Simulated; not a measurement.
# Unnamed-code run on OsO2 (P4_2/mnm, 6 atoms in the cell): self-consistent single point

Level of theory: RPBE, default PAW files made with PBE (plane waves; the unnamed code).

The input file:

Unnamed-code input:
```yaml
crystal:
  lattice:
    - [4.500300, 0.000000, 0.000000]
    - [0.000000, 4.500300, 0.000000]
    - [0.000000, 0.000000, 3.183900]
  atoms:
    - { symbol: Os, position: [0.000000, 0.000000, 0.000000] }
    - { symbol: Os, position: [0.500000, 0.500000, 0.500000] }
    - { symbol: O, position: [0.308100, 0.308100, 0.000000] }
    - { symbol: O, position: [0.191900, 0.808100, 0.500000] }
    - { symbol: O, position: [0.691900, 0.691900, 0.000000] }
    - { symbol: O, position: [0.808100, 0.191900, 0.500000] }
kpoints:
  mp_grid:
    grid: [7, 7, 10]
hamiltonian:
  xc: rpbe
  pseudopotentials:
    kind: paw
scf:
  occupations:
    method: cold
    width: 0.05 eV
output:
  forces: true
  eigenvalues: true
  stress: true
```

Output (repeated stretches shortened):

```
WARN basis.ecutwfc = 420 eV, the default
WARN dft: RAYON_NUM_THREADS=1 ignored (pool sized by the plan → 1); use --threads N
Pseudopotentials: kind: paw
Pseudopotential: Os, paw, valence charge 16
Pseudopotential: O, paw, valence charge 6
Crystal: 6 atoms, lattice volume = 64.483 Å³
Basis set: ecut = 420 eV, 1243 PW (Γ), exchange–correlation on 64×64×48 points (8 copies of the dense FFT grid, shifted against one another)
Bands: 34, of which v1, the nominal top of the filled ones, is band 28 counted from 1 (27 counted from 0)
Symmetry: 16 space group operations
Space group: P42/mnm (ITA 136), of the structure as read, at distance tolerance 4.0e-5 Å
k-points: 60 of 490
PAW frozen core: Os, regenerated for the run's functional, and the local potential with it
PAW frozen core: O, regenerated for the run's functional, and the local potential with it
Initial density: superposition of atomic densities (neutral atoms: chi_scale 0, normalization atom), corrected by the library's trained network
Initial wavefunctions: pseudopotential atomic-orbital guess
Eigensolver: davidson
Functional: x = rpbe, c = pbe(β = 0.06672455060314922)
SCF iter   1: F=—  HF=-25067.433276 eV  |F-HF|=—  |Δ(HF+E_count)|=         —  Δρ=1.21e-2  dr2=3.97e-2  ethr=1.77e-3  ⟨swp⟩=5.8  Hψ=7673  notcnv=0  defer=10
all-band conjugate gradients solve this SCF's bands
preconditioner: auto → LDOS
SCF iter   2: F=—  HF=-25067.428084 eV  |F-HF|=—  |Δ(HF+E_count)|=   5.19e-3  S|Δr|=    0.00e0  Δρ=2.88e-3  dr2=2.19e-3  ethr=7.09e-5  ⟨swp⟩=2.3  Hψ=4215  notcnv=0  defer=87
SCF iter   3: F=—  HF=-25067.427616 eV  |F-HF|=—  |Δ(HF+E_count)|=   4.68e-4  S|Δr|=    0.00e0  Δρ=7.95e-4  dr2=2.51e-4  ethr=3.90e-6  ⟨swp⟩=2.0  Hψ=3625  notcnv=0  defer=87
SCF iter   4: F=—  HF=-25067.427555 eV  |F-HF|=—  |Δ(HF+E_count)|=   6.12e-5  S|Δr|=    0.00e0  Δρ=2.21e-4  dr2=1.93e-5  ethr=4.49e-7  ⟨swp⟩=2.1  Hψ=2966  notcnv=0  defer=87
SCF iter   5: F=—  HF=-25067.427412 eV  |F-HF|=—  |Δ(HF+E_count)|=   1.42e-4  S|Δr|=    0.00e0  Δρ=4.64e-5  dr2=1.09e-6  ethr=3.44e-8  ⟨swp⟩=2.0  Hψ=3063  notcnv=0  defer=87
SCF iter   6: F=-25067.427413 eV  HF=-25067.427413 eV  |F-HF|=1.27e-8  |Δ(HF+E_count)|=   2.75e-7  S|Δr|=    0.00e0  Δρ=7.82e-6  dr2=1.67e-8  ethr=1.79e-10  ⟨swp⟩=8.9  Hψ=8862  notcnv=0
SCF 1 converged in 6 iterations: F = -25067.427413 eV  dr2 = 1.67e-8
SCF converged after 6 iterations
Stability not checked (fill_not_monotonic)
Free energy (F): -25067.427413 eV
Harris-Foulkes:  -25067.427413 eV  (|F-HF|=1.27e-8)
Internal energy: -25067.428302 eV  (E = F + TS)
E sigma→0 (E₀):  -25067.427709 eV
Entropy (-TS):   0.000890 eV (0.148 meV/atom)
Fermi energy:    14.467966 eV
--- Per-component energies (eV) ---
  E_band       = -399.576717
  E_kinetic    = 1826.028765
  E_local      = -3777.656240  (includes V_loc(G=0)·N_el)
  E_nonlocal   = 184.140742
  E_hartree    = 1431.915349
  E_xc         = -825.388678
  E_vxc        = -938.515399  (∫ρ·V_xc dr)
  E_paw        = -18687.335344  (= ΣΔE_a)
  E_vpaw       = -557.412147  (= ΣTr[D̂ρ^β])
  E_aug_tail   = 0.009669  (compensation charges beyond the density's cutoff)
  E_ewald      = -5219.011445
  E_core_change = -0.131120  (= ΣΔE_core)
  E_smearing   = 0.000890  (= −TS)
  E_closure    = -0.000000  (closes the sum)
  Σ components = -25067.427413   (vs F -25067.427413, Δ=0.00e0)
--- Forces (eV/Å), atoms counted from 1 ---
  atom   1  Os     0.00000000    -0.00000000     0.00000000
  atom   2  Os     0.00000000     0.00000000     0.00000000
  atom   3  O     -0.05557852    -0.05557852     0.00000000
  atom   4  O      0.05557852    -0.05557852     0.00000000
  atom   5  O      0.05557852     0.05557852     0.00000000
  atom   6  O     -0.05557852     0.05557852     0.00000000
  max |Σ_I F_I| component: 1.39e-17 eV/Å
--- Stress (GPa, compression-positive) ---
        7.475253       0.000000       0.000000
        0.000000       7.475253       0.000000
        0.000000       0.000000      10.744952
  P = ⅓ Tr σ = 8.5652 GPa (85.652 kbar)
  The stress holds the Pulay correction. Without it, at fixed plane waves, as pw.x and ABINIT print it: P = 7.9144 GPa
--- Band table (eV; the first three rows and the last of 60) ---
  k-point 0: bands = ["-72.2362", "-72.2335", "-32.0032", "-32.0032", "-31.6102", "-31.5855", "-31.5113", "-31.5113", "-6.8507", "-5.7195", "-4.5904", "-4.5904", "4.8903", "5.1854", "6.6556", "6.8731", "6.8731", "9.3494", "9.5713", "9.5713", [...]
  k-point 1: bands = ["-72.2358", "-72.2332", "-32.0021", "-32.0021", "-31.6243", "-31.6009", "-31.5092", "-31.5092", "-6.7542", "-5.6641", "-4.6471", "-4.6471", "5.0277", "5.2858", "6.7583", "6.9297", "6.9297", "9.0094", "9.6676", "9.6676", [...]
  k-point 2: bands = ["-72.2346", "-72.2324", "-31.9991", "-31.9991", "-31.6609", "-31.6412", "-31.5036", "-31.5036", "-6.4880", "-5.5271", "-4.7922", "-4.7922", "5.4178", "5.5583", "7.0627", "7.0897", "7.0897", "8.2637", "9.4325", "9.8929", [...]
  k-point 59: bands = ["-72.2310", "-72.2310", "-31.9929", "-31.9923", "-31.7502", "-31.7495", "-31.4897", "-31.4896", "-5.4409", "-5.3317", "-5.2507", "-5.1391", "6.3126", "6.4760", "6.7051", "6.7806", "7.3346", "7.6533", "9.0686", "9.1087", [...]
```

The run converged in 6 iterations.

The starting cell comes from a database of published, mostly measured structures (it also holds non-ambient and calculated ones), without a prior relaxation at this level. Spin-orbit coupling is off. Spin polarisation is off. With a pressure of about 9 GPa the cell is away from its equilibrium volume at this level. The unnamed code's pressure includes its estimate of the finite-basis (Pulay) stress. Without the estimate this run gives 7.91 GPa.
